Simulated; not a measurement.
A thin film of MgB$_{2}$ in space group P6/mmm (No. 191) is deposited stress-free at 850 K on a thick substrate of Ge in the diamond structure and cooled to 300 K. Take the in-plane direction as the cubic or basal-plane axis of each crystal, and these free lattice constants from quasi-harmonic lattice dynamics on PBEsol density-functional theory (plane waves, PAW).

```
crystal  a at 300 K (Å)  a at 850 K (Å)
-------  --------------  --------------
MgB₂            3.08048         3.09380
Ge              5.68987         5.71485
```

 Spin-orbit coupling is not included.

**Question.** What in-plane thermal strain does the film carry at 300 K, and do these lattice constants settle whether it is tensile or compressive?

**Answer.** With logarithmic strains ln(a_hot/a_300): left free, the film would shrink by 0.432 % and the substrate by 0.438 %. The film is held to the substrate, so its strain is about -0.01 %, practically none. So small a difference lies within the uncertainty of the calculated expansions, so they don't settle whether the film is in tension or compression. Plastic relief and phase changes are ignored.

The program is a first-principles code.
